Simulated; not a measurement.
Start from SiC (space group P6_3mc, No. 186; a = 3.094 Å, c = 10.129 Å). Axes: x lies along a and z along c of the hexagonal cell.

Modification: a pure shear with ε_yz = ε_zy = -0.0020; the atoms relax in the strained cell.

Levels (PAW): PBE (420 eV, spin-orbit coupling left out); r2SCAN (500 eV, without spin-orbit coupling); HSE06 (420 eV, no spin-orbit coupling); PBE+SOC (420 eV, spin-orbit coupling included).

One geometry, relaxed with PBE, under each level:

The valence-band top lists the three highest levels at Γ (Kramers pairs under SOC), from the VBM.

```tsv
level	band gap	lowest conduction level above the VBM at special points	valence-band top at Γ	electron mass	pressure
PBE	2.22 eV	Y₂ 2.22 eV; V₂ 2.22 eV; M₂ 2.62 eV; L₂ 2.62 eV	0.00, 0.00, -0.06 eV	0.28 mₑ along x, 0.56 mₑ along y, 0.31 mₑ along z (at Y₂)	0.00 GPa
r2SCAN	2.59 eV	Y₂ 2.59 eV; V₂ 2.59 eV; M₂ 3.01 eV; L₂ 3.02 eV	–	–	-3.52 GPa
HSE06	3.13 eV	Y₂ 3.13 eV; V₂ 3.13 eV; M₂ 3.55 eV; Γ 6.12 eV	–	–	–
PBE+SOC	2.22 eV	Y₂ 2.22 eV; V₂ 2.22 eV; M₂ 2.62 eV; L₂ 2.62 eV	0.00, -0.01, -0.06 eV	0.28 mₑ along x, 0.56 mₑ along y, 0.31 mₑ along z (at Y₂)	0.00 GPa
```

Single points use the geometry relaxed with PBE. Their cutoffs differ, which shifts pressures a little. The hybrid gap comes from the SCF mesh plus the semilocal run's edge points and a few special points and is an upper bound. The spin-orbit shifts are approximate. Masses are band curvatures over ±0.01 Å⁻¹ around the edge. Whether these cells are dynamically stable was not tested. k-point labels follow each cell's own Brillouin zone.
